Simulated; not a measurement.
The parent structure is PbSe in the rock salt structure (space group Fm-3m, No. 225).

```yaml
crystal:
  lattice:
    - [0.00000, 3.10883, 3.10883]
    - [3.10883, 0.00000, 3.10883]
    - [3.10883, 3.10883, 0.00000]
  atoms:
    - { symbol: Se, position: [0.00000, 0.00000, 0.00000] }
    - { symbol: Pb, position: [0.50000, 0.50000, 0.50000] }
```

Cartesian axes are those of the cell as printed.

Calculations: unnamed code, PBE, PAW, cutoff 420 eV, spin-orbit coupling left out, earlier PAW set.

Strains are applied to the cell and any free atomic positions relax; under biaxial strain the out-of-plane vector relaxes too; under stress the whole cell relaxes.

One change was made to it. Results:

The energy increases by 3.6 meV/atom; the electron mass goes from 0.15 mₑ along k, 0.12 mₑ across (at L) to 0.17 mₑ along k, 0.13 mₑ across (at L); the band gap goes up by 0.06 eV (0.44 eV → 0.50 eV); the volume per atom rises by 0.678 Å³, from 30.05 Å³ to 30.72 Å³.

Question: Which change produced these results?
(A) isotropic strain +0.29 %
(B) uniaxial stress, 1 GPa compression along x
(C) biaxial strain +1.26 %, plane normal [001], relaxed out of plane
(D) uniaxial strain ε_xx = −1.19 %

Answer: C, biaxial strain +1.26 %, plane normal [001], relaxed out of plane. For comparison, the energy relative to the base in the other runs: isotropic strain +0.29 % gives +0.3 meV/atom; uniaxial stress, 1 GPa compression along x gives +0.8 meV/atom; uniaxial strain ε_xx = −1.19 % gives +1.6 meV/atom.

With Pb present, leaving out spin-orbit coupling can change the band edges. Masses are band curvatures over ±0.01 Å⁻¹ around the edge. Along k means along the line from Γ to the band edge. Beyond what the load breaks, stability against distortions was not tested.
